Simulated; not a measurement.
```xyz
5
Lattice="4.0192 0.0000 0.0000 0.0000 4.0192 0.0000 0.0000 0.0000 4.0192" Properties=species:S:1:pos:R:3 pbc="T T T"
Ba     0.0000     0.0000     0.0000
Ti     2.0096     2.0096     2.0096
O      0.0000     2.0096     2.0096
O      2.0096     2.0096     0.0000
O      2.0096     0.0000     2.0096
```

No spin polarisation.

1.30 holes added to each cell, a density of 2.0×10^22 cm⁻³, with a uniform compensating background at fixed cell and a 300 K Fermi–Dirac width.

Method: PBE, PAW, 420 eV (scalar-relativistic without spin-orbit coupling). k-mesh 12×12×12 (Γ-centred); smearing 0.0259 eV (Fermi–Dirac).

Question: What is the computed Fermi level relative to the doped band's edge (positive inside the band; to 0.05 eV)?

Answer: +0.35 eV.

Question: Estimate the gap between the valence and conduction bands in this hole-doped cell (not that of the undoped crystal).

Answer: 2.28 eV.

Question: Predict the gap character.

Answer: Indirect, R → Γ.

Charged cell with a jellium background: band edges are those of the host's band count, and energies are not comparable with the neutral cell. Relaxations can't break the symmetry they start with, and stability was not tested. Run without spin polarisation: BaTiO3.
